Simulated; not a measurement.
**How far to go with the k-point mesh: a (110) slab of CuZn (cut from a parent of space group no. 221; 10 atoms in the cell)**

```xyz
10
Lattice="2.9411 0.0000 0.0000 0.0000 4.1594 0.0000 0.0000 0.0000 22.3188" Properties=species:S:1:pos:R:3 pbc="T T T"
Zn     1.4706     1.0399     7.0000
Cu     0.0000     3.1196     7.0000
Zn     1.4706     3.1196     9.0797
Cu     0.0000     1.0399     9.0797
Zn     1.4706     1.0399    11.1594
Cu     0.0000     3.1196    11.1594
Zn     1.4706     3.1196    13.2391
Cu     0.0000     1.0399    13.2391
Zn     1.4706     1.0399    15.3188
Cu     0.0000     3.1196    15.3188
```

Method of the run: PBE (plane waves, PAW).

Base settings: basis.ecutwfc = 420 eV; kpoints.mp_grid.grid = 5 4 1; hamiltonian.xc = pbe; hamiltonian.pseudopotentials = {kind: paw} (the program's default PAW files); scf.occupations.method = gaussian; scf.occupations.width = 0.1 eV.

Only quantities that move along the ladder and can be compared are tabulated.

The count of work is k-points × plane waves × bands × iterations; it is no time. Core times come from one kind of shared machine, to one figure; runs under 30 s give none.

The starting cell has typed, rounded lattice constants, without a prior relaxation at this level. The slab is cut from that crystal, and its faces are unrelaxed. Its lattice was rescaled by up to half a per cent. Spin polarisation is off. Without a gap this mesh is coarse (it stands for a supercell whose shortest in-plane vector is 15 Å).

| kpoints.mp_grid.grid | free energy less the last step's (meV/atom) | largest difference of a force vector from the last step's (eV/Å) | count of work / last | core time / last (rough) |
|---|---|---|---|---|
| 2 2 1 | 37.36 | 0.597 | 0.038 | – |
| 3 2 1 | -0.48 | 0.410 | 0.032 | – |
| 3 3 1 | 38.42 | 0.125 | 0.030 | – |
| 4 3 1 | -6.38 | 0.112 | 0.044 | – |
| 5 3 1 | 1.18 | 0.120 | 0.040 | – |
| 5 4 1 | 9.26 | 0.070 | 0.061 | – |
| 6 4 1 | 5.10 | 0.069 | 0.081 | – |
| 7 5 1 | -2.77 | 0.077 | 0.081 | – |
| 8 6 1 | 2.63 | 0.034 | 0.12 | – |
| 10 7 1 | 1.95 | 0.051 | 0.15 | – |
| 11 8 1 | -2.80 | 0.019 | 0.18 | – |
| 13 9 1 | -1.65 | 0.022 | 0.24 | – |
| 15 11 1 | -1.47 | 0.012 | 0.32 | 0.3 |
| 18 13 1 | -1.01 | 0.024 | 0.42 | 0.4 |
| 21 15 1 | -0.90 | 0.017 | 0.53 | 0.5 |
| 24 17 1 | -0.20 | 0.019 | 0.71 | 0.7 |
| 29 20 1 | 0.00 | 0.000 | 1.0 | 1 |

Coarsest kpoints.mp_grid.grid that holds the forces within 0.01 eV/Å: not settled: the last two steps still differ by 0.019 eV/Å, over half the tolerance, so the ladder does not show it.

Keys are those of the program.
